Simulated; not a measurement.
**Point defects in CdO**

Take a 16-atom supercell of CdO in the rock salt structure (space group Fm-3m, No. 225; a = 4.706 Å) at its relaxed geometry as the base.

One neutral defect a cell, atoms relaxed at fixed cell.

All numbers come from r2SCAN (plane waves to 500 eV, PAW, without spin-orbit coupling).

```json
[
 {"change": "perfect supercell", "pressure": "0.00 GPa", "largest displacement of a host atom from its site in the perfect cell": "–"},
 {"change": "O vacancy", "pressure": "-0.56 GPa", "largest displacement of a host atom from its site in the perfect cell": "0.04 Å"},
 {"change": "Li interstitial (started 1.84 Å from the nearest host atom)", "pressure": "7.9 GPa", "largest displacement of a host atom from its site in the perfect cell": "0.23 Å"},
 {"change": "In on a Cd site, symmetric start", "pressure": "1.7 GPa", "largest displacement of a host atom from its site in the perfect cell": "0.10 Å"},
 {"change": "Cd vacancy", "pressure": "-2.5 GPa", "largest displacement of a host atom from its site in the perfect cell": "0.15 Å"},
 {"change": "O on a Cd site (antisite), symmetric start", "pressure": "-2.7 GPa", "largest displacement of a host atom from its site in the perfect cell": "0.17 Å"}
]
```

In so small a cell the defect repeats every few ångströms: this is an ordered compound, not a dilute defect. A case with no gap was solved on a k-mesh chosen for an insulator, which is coarse for it. Defects with a symmetric start kept the site's symmetry and may sit on a saddle; the others started slightly shaken. All final runs are without spin polarisation.

The program is an electronic-structure code.
